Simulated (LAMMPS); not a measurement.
MD from the crystal across the composition of HfO2 (fluorite) with a share x of Hf sites Yb and one O vacancy for every two Yb, which keeps the cell neutral; each row has its own temperature. Enthalpies count from separated ions at rest, so rows of different x differ in composition as well as in bonding.

Level of theory: classical MD, Buckingham potential of Lewis and Catlow, J. Phys. C 18, 1149 (1985), first set, used with rigid ions (no shells), PPPM sums, short-range terms cut at 10 Å, modified for these runs by an r^-4 repulsive force inside the short-range force's maximum; code LAMMPS.

| x | volume | state | enthalpy | T (K) |
|---|---|---|---|---|
| 0.08 | 11.535 ± 0.002 Å³/atom | crystal; no diffusion seen in 100 ps | -36.002 ± 0.001 eV/atom | 1200 |
| 0.16 | 11.851 ± 0.002 Å³/atom | crystal in place, with slow hops of O within 100 ps | -35.2667 ± 0.0007 eV/atom | 1500 |
| 0.3 | 12.278 ± 0.002 Å³/atom | crystal in place, with slow hops of O within 100 ps | -34.055 ± 0.002 eV/atom | 1500 |

Caution: the potential ionic pair potential lewis1985a is fitted to static crystal properties with a polarisable anion, which is rigid here.

Caution: the random arrangement on this lattice is imposed, and need not be a phase that exists in equilibrium.

Caution (row 0.08): a run this short can hold a crystal over, or a liquid under, the potential's own melting point, which these runs don't give.

Caution (row 0.3): enthalpy drifts during the constant-pressure average: a transition or slow ageing; fluctuation values are void.

States go by the mean squared displacement: a species diffuses where it passes 1.5 Å², still rises and gives D over 1e-6 cm²/s; a crystal has left its structure where atoms lie 0.35 Å off their sites on average or a cubic box changes its shape by 3 %, or the axial ratios of another lie 8 % off the starting cell's, which the potential's own relaxation can also do.

Errors shown are sampling errors alone.
